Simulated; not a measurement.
HfO₂ (Pbca, No. 61, 24 atoms in the cell; start mp-1858; a measured phase of this formula has another space group) was calculated with PBEsol (plane waves, PAW).

Run with plane-wave cutoff 520 eV, 8×4×8 k mesh (along the axes of the cell as run), Fermi–Dirac smearing 0.01 eV, scalar-relativistic PAW data made under PBE.

Cell (relaxed with PBEsol):

```
CELL_PARAMETERS angstrom
      5.04635     0.00000     0.00000
      0.00000     9.98258     0.00000
      0.00000     0.00000     5.21847
ATOMIC_POSITIONS crystal
  Hf 0.75423 0.11529 0.46429
  Hf 0.24577 0.88471 0.53571
  Hf 0.74577 0.88471 0.96429
  Hf 0.25423 0.11529 0.03571
  Hf 0.25423 0.38471 0.53571
  Hf 0.74577 0.61529 0.46429
  Hf 0.24577 0.61529 0.03571
  Hf 0.75423 0.38471 0.96429
  O  0.99747 0.47678 0.26158
  O  0.00253 0.52322 0.73842
  O  0.50253 0.52322 0.76158
  O  0.49747 0.47678 0.23842
  O  0.49747 0.02322 0.73842
  O  0.50253 0.97678 0.26158
  O  0.00253 0.97678 0.23842
  O  0.99747 0.02322 0.76158
  O  0.62776 0.29034 0.62494
  O  0.37224 0.70966 0.37506
  O  0.87224 0.70966 0.12494
  O  0.12776 0.29034 0.87506
  O  0.12776 0.20966 0.37506
  O  0.87224 0.79034 0.62494
  O  0.37224 0.79034 0.87506
  O  0.62776 0.20966 0.12494
```

Question: Give the computed band gap, smallest direct gap on the k points sampled and direct gap at Γ.

Answer: 
- band gap: 4.23 eV
- smallest direct gap on the k points sampled: 4.38 eV
- direct gap at Γ: 4.48 eV

Spin–orbit coupling is not included.

Computed values are for the static lattice.

The result took about 14 core-minutes (a rough figure).

A start named mp-… is a Materials Project structure, which need not be a measured phase.

The program is a first-principles code.
